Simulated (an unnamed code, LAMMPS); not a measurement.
# Pair distribution: Amorphous carbon, 1000 atoms, cooled at 50 K/ps under 3 GPa

Cell 21.08 × 21.08 × 21.08 Å, C1000, 1000 atoms. Prepared with LCBOP (C.lcbop) run with LAMMPS: heated to 4700 K at 1.8 g/cm3, cooled to 500 K at 50 K/ps under 3 GPa, released and minimised. 

The atoms were then moved on from the LCBOP minimum in the same cell, and a single-point PBE calculation was run on the result (support functions at accuracy medium on the grid of 420 eV, PAW; the unnamed code).

The structure is not a PBE minimum: PBE finds force components up to 2.431 eV/Å on it.

(r (Å), g(r)): (1.050, 0.000); (1.150, 0.000); (1.250, 0.124); (1.350, 2.52); (1.450, 6.66); (1.550, 1.33); (1.650, 0.077); (1.750, 0.015); (1.850, 0.009); (1.950, 0.008); (2.050, 0.025); (2.150, 0.081); (2.250, 0.365); (2.350, 1.45); (2.450, 2.33); (2.550, 1.99); (2.650, 1.07); (2.750, 0.755); (2.850, 0.701); (2.950, 0.666); (3.050, 0.822); (3.150, 0.849); (3.250, 0.958); (3.350, 0.913); (3.450, 0.968); (3.550, 1.07); (3.650, 1.24); (3.750, 1.26); (3.850, 1.12); (3.950, 0.944); (4.050, 0.919); (4.150, 0.892); (4.250, 0.938); (4.350, 0.981); (4.450, 1.01); (4.550, 1.01); (4.650, 1.08); (4.750, 1.04); (4.850, 1.10); (4.950, 1.02); (5.050, 0.975); (5.150, 0.944); (5.250, 0.987); (5.350, 0.963); (5.450, 0.989); (5.550, 0.990); (5.650, 0.988); (5.750, 1.01); (5.850, 0.994); (5.950, 1.02); (6.050, 0.991); (6.150, 1.01); (6.250, 0.991); (6.350, 0.985); (6.450, 0.957); (6.550, 1.02); (6.650, 1.01); (6.750, 0.990); (6.850, 0.980); (6.950, 0.995)

### Question
What do the first shell and the bonding look like?

### Answer

- coordination (neighbours within 1.674 Å): 5.5 % 2-fold, 91.6 % 3-fold, 2.9 % 4-fold
- C-C bonds, mean ± spread: 1.445 ± 0.057 Å
- bond angles, mean ± spread: 119.0° ± 11.5°
